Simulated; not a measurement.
The (0001) surface of hexagonal WC in its 1x1 cell (cut with top plane W, bottom plane C), outermost plane spacing 1.42 Å in the ideal cut

All values below come from PBE (plane waves to 420 eV, PAW).

Model: 6-atom slab, C3W3, 7.1 Å thick at the start (thin: gaps and levels are the slab's own), 15x15x1 mesh, Fermi-Dirac 0.1 eV, dipole correction, all atoms relaxed; start symmetry kept, larger cells not searched; no spin, no spin-orbit, no U.

```yaml
surface energy (mean of two unlike faces): 4.67 J/m²
surface energy before relaxation (mean of two unlike faces): 5.77 J/m²
work_function_of_the_top_face: 4.98 eV
energy_released_by_relaxation: 1.02 eV
cost: very roughly 40 core-seconds
```
